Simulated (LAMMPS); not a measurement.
Symmetric tilt boundaries about [1-10] in GaAs (zinc blende) at 0 K, each the lowest of many starting structures.

Method: classical force field (static), pair style bop, file GaAs.bop.table (LAMMPS).

```json
[
 {"rotation (°)": "38.9", "energy": "1.32 J/m²", "Σ": "9", "excess volume": "0.11 Å", "plane": "(114)"},
 {"rotation (°)": "70.5", "energy": "1.21 J/m²", "Σ": "3", "excess volume": "0.27 Å", "plane": "(112)"},
 {"rotation (°)": "109", "energy": "0.000 J/m²", "Σ": "3", "excess volume": "0.00 Å", "plane": "(111)"}
]
```

Caution (rows 38.9; 70.5): the lowest energy was reached by under three starts, so a lower structure may have been missed.

Caution: in zinc blende a boundary also has a polarity, which the axes of the two grains fix.
